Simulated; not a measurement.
Point defects in hypothetical P6_3/mmc SnS2

Start from a 12-atom supercell of SnS₂ in the 2H-MoS2 type structure (space group P6_3/mmc, No. 194; a = 3.561 Å, c = 11.149 Å; a hypothetical phase, not in the database extracts checked; layered, stacked along the Cartesian z axis) at its relaxed geometry.

One neutral defect a cell, atoms relaxed at fixed cell.

Method: PBEsol-D3(BJ)/PAW, scalar-relativistic without spin-orbit coupling.

```csv
variant,largest displacement of a host atom from its site in the perfect cell,pressure
perfect supercell,–,0.0 GPa
"Sn on a S site (antisite), symmetric start",1.18 Å,5.6 GPa
"Pb on a S site, symmetric start",1.19 Å,6.2 GPa
Li interstitial (started 2.17 Å from the nearest host atom),…,…
Sn interstitial (started 2.37 Å from the nearest host atom),…,…
```

Question: Complete the table.

Answer: 
- Li interstitial (started 2.17 Å from the nearest host atom), largest displacement of a host atom from its site in the perfect cell: 1.80 Å
- Li interstitial (started 2.17 Å from the nearest host atom), pressure: 4.6 GPa
- Sn interstitial (started 2.37 Å from the nearest host atom), largest displacement of a host atom from its site in the perfect cell: 0.44 Å
- Sn interstitial (started 2.37 Å from the nearest host atom), pressure: 10.5 GPa

In so small a cell the defect repeats every few ångströms: this is an ordered compound, not a dilute defect. Defects with a symmetric start kept the site's symmetry and may sit on a saddle; the others started slightly shaken. In the cell with the Li interstitial, whole tin layers slid sideways past each other: the host left its starting stacking, so the large displacement there is not a local relaxation around Li. The final runs are not spin-polarised.
